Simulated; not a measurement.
TiC, response to strain

The parent structure is TiC in the rock salt structure (space group Fm-3m, No. 225; relaxed with 0.1 eV smearing).

```
CELL_PARAMETERS angstrom
      0.00000     2.16652     2.16652
      2.16652     0.00000     2.16652
      2.16652     2.16652     0.00000
ATOMIC_POSITIONS crystal
  C  0.00000 0.00000 0.00000
  Ti 0.50000 0.50000 0.50000
```

Cartesian axes are those of the cell as printed.

Strains are applied to the cell and any free atomic positions relax; under biaxial strain the out-of-plane vector relaxes too; under stress the whole cell relaxes.

The values are results of DFT with PBE, PAW potentials and a 420 eV plane-wave cutoff, scalar-relativistic without spin-orbit coupling, not measurements.

Notes on the quantities. pressure: mean of the normal stresses, compression positive; energy relative to the base: free energy F.

| case | space group | pressure | energy relative to the base | volume per atom |
|---|---|---|---|---|
| base | Fm-3m (No. 225) | 0.0 GPa | 0 meV/atom | 10.17 Å³ |
| biaxial strain +4.98 %, plane normal [001], relaxed out of plane | I4/mmm (No. 139) | -14.3 GPa | +76 meV/atom | 10.97 Å³ |
| biaxial strain +1.16 %, plane normal [111], relaxed out of plane | R-3m (No. 166) | -4.0 GPa | [?] | 10.34 Å³ |
| isotropic strain +2.86 % | Fm-3m (No. 225) | -17.8 GPa | +54 meV/atom | 11.07 Å³ |
| uniaxial strain ε_xx = −0.93 % | I4/mmm (No. 139) | 2.4 GPa | +1.5 meV/atom | 10.07 Å³ |
| uniaxial strain ε_xx = −0.67 % | I4/mmm (No. 139) | 1.7 GPa | [?] | 10.10 Å³ |
| uniaxial strain ε_xx = +3.52 % | I4/mmm (No. 139) | [?] | [?] | 10.53 Å³ |
| uniaxial strain ε_yy = −5.97 % | I4/mmm (No. 139) | 19.5 GPa | +72 meV/atom | 9.56 Å³ |
| tensor shear ε_xy = −0.49 % | Immm (No. 71) | 0.0 GPa | +0.5 meV/atom | 10.17 Å³ |
| uniaxial stress, 0.5 GPa compression along x | I4/mmm (No. 139) | – | 0.0 meV/atom | 10.16 Å³ |

Question: What belongs in the blanks?

Answer: 
- biaxial strain +1.16 %, plane normal [111], relaxed out of plane, energy relative to the base: +4.4 meV/atom
- uniaxial strain ε_xx = −0.67 %, energy relative to the base: +0.8 meV/atom
- uniaxial strain ε_xx = +3.52 %, pressure: -7.5 GPa
- uniaxial strain ε_xx = +3.52 %, energy relative to the base: +18 meV/atom

Stability under load was not tested beyond the relaxation. The final runs are not spin-polarised.
